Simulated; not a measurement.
Li3Bi with two functionals, Bi → Sb

Start from Li3Bi (space group Fm-3m, No. 225; a = 6.724 Å; a cell from a computed database, its experimental status unchecked).

(Cell as relaxed with PBE.)

Levels (PAW): PBE (420 eV, no spin-orbit coupling); r2SCAN (500 eV, no spin-orbit coupling).

Each level relaxes its own structure.

| base | PBE | r2SCAN |
|---|---|---|
| volume per atom | 19.00 Å³ | 18.81 Å³ |
| lattice parameter a | 6.724 Å | 6.701 Å |
| band gap | 0.37 eV | 0.76 eV |

Modification: every Bi is replaced by Sb; the structure is relaxed again.

```json
[
 {"quantity": "lattice parameter a", "PBE": "6.550 Å", "r2SCAN": "6.545 Å"},
 {"quantity": "band gap", "PBE": "0.71 eV", "r2SCAN": "1.10 eV"}
]
```

PBE's lattice parameter a lies 0.005 Å above r2SCAN's (0.1 %); PBE's band gap lies 0.39 eV below r2SCAN's. Neither level is exact; r2SCAN is the comparison here, not a measurement.

With Bi and Sb present, leaving out spin-orbit coupling can change the band edges. Whether these cells are dynamically stable was not tested.
